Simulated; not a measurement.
Start from MgS in the rock salt structure (space group Fm-3m, No. 225; a = 5.203 Å). Axes: x, y, z lie along the cube axes.

Structures relaxed with Kohn–Sham DFT with the r2SCAN functional, run with PAW and 500 eV plane waves, spin-orbit coupling left out.

Base:

Simulated powder pattern, Cu Kα1, λ = 1.54056 Å (kinematic, ideal powder, no thermal factors, no anomalous dispersion; the 10 strongest lines at most, above 2 %, up to 2θ = 90°):

```
2θ (°)  I/Imax (%)    hkl
------  ----------  -----
29.72          3.7  (111)
34.45          100  (200)
49.51           66  (220)
61.71           22  (222)
72.62          9.8  (400)
82.92           27  (420)
```

After one change:

Simulated powder pattern, Cu Kα1, λ = 1.54056 Å (kinematic, ideal powder, no thermal factors, no anomalous dispersion; the 10 strongest lines at most, above 2 %, up to 2θ = 90°):

```
2θ (°)  I/Imax (%)
------  ----------
29.62          5.6
34.09           52
34.45          100
49.25           67
49.51           33
61.48           33
72.62          9.8
82.12           14
82.72           14
82.92           14
```

**Question.** What was done to the base?
A. uniaxial strain ε_zz = +0.50 %
B. uniaxial strain ε_zz = +2.00 %
C. uniaxial strain ε_zz = +1.50 %
D. uniaxial strain ε_zz = +1.00 %

**Answer.** D, uniaxial strain ε_zz = +1.00 %. Its volume per atom is 17.78 Å³ against 17.61 Å³, and its space group is I4/mmm (No. 139).

No phonon test of stability was made.
